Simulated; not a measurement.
Consider a 32-atom cell of (In,Cd)(P,S) started in the zinc blende structure, site fractions In 0.500, Cd 0.500, P 0.500, S 0.500, short-range order 0.00 among the nearest mixed sites of the first mixed sublattice (0 is random, a negative value favours unlike neighbours), space group P1 at the end. Its start:

```xyz
32
Lattice="-5.9908 5.9942 5.9868 5.9947 -5.9904 5.9869 5.9759 5.9755 -5.9830" Properties=species:S:1:pos:R:3 pbc="T T T"
Cd     6.0654     3.0506    -3.0015
Cd     5.9472    -0.0636     0.0554
In     5.9825    -3.0911     2.9953
In     2.9389     5.9180    -3.0441
In    -0.0077     0.0706    -0.0408
In     3.1088     3.1115    -0.1446
In     3.0940    -0.0981     3.1492
Cd     5.8903     2.8986     2.9300
Cd     3.0491    -2.9515     5.9515
Cd     0.0468     6.0589    -0.1042
In    -0.0300     3.0649     2.9993
Cd     3.0653     6.0572     2.8686
In     0.0982    -0.0550     6.0909
Cd     2.8845     2.8928     5.9056
Cd    -3.0406     6.0088     3.0248
In    -3.1057     3.0379     6.1991
P      1.4985    -1.4856     4.5415
S      7.5497     1.4251     1.5040
P      1.4939     4.4578    -1.5572
S     -1.5523     1.5254     4.4435
S      1.4927     1.5461     1.4991
P      4.5060     4.4599     1.4605
P      4.4718     1.5160     4.4918
S     -4.5091     4.4703     4.5685
S     -1.4727     4.4870     1.5759
P      1.4130     7.4630     1.5314
S      1.4159     4.4934     4.4297
P      4.4909    -4.5030     4.5135
P      1.5121     1.4826     7.5225
S      4.4693     4.5443    -4.5520
S      4.5029     1.4874    -1.4701
P      4.4880    -1.5287     1.5509
```

The mixing enthalpy is taken against the end members in the zinc blende type (which need not be the stable form of CdS), relaxed in the same cell and mesh.

Calculation: PBE (plane waves to 420 eV, PAW). Scalar-relativistic, without spin–orbit coupling; PBE gaps are too small against experiment. Its k-point mesh 3×3×3, Fermi–Dirac width 0.01 eV.

| end member | weight | volume per atom (Å³) | PBE gap (eV) |
|---|---|---|---|
| InP | 0.500 | 26.46 | 0.44 |
| CdS | 0.500 | 25.98 | 1.04 |

**Question.** Predict the alloy's volume, bond lengths, mixing enthalpy and gap.

**Answer.** 
| Item | Result |
|---|---|
| volume per atom | 26.58 Å³ |
| Cd–S bonds (within 1.22 times the sum of covalent radii) | 2.662 Å on average, from 2.598 to 2.756 (16) |
| Cd–P bonds (within 1.22 times the sum of covalent radii) | 2.537 Å on average, from 2.501 to 2.592 (16) |
| In–P bonds (within 1.22 times the sum of covalent radii) | 2.534 Å on average, from 2.484 to 2.597 (16) |
| In–S bonds (within 1.22 times the sum of covalent radii) | 2.620 Å on average, from 2.478 to 2.794 (16) |
| mixing enthalpy per site of the first mixed sublattice | 141 meV |
| departure of the mean lattice parameter from Vegard's line | +0.5 % |
| PBE gap over the mesh and listed points off it | 0.11 eV |
| gap bowing from this cell (PBE) | 2.5 eV |
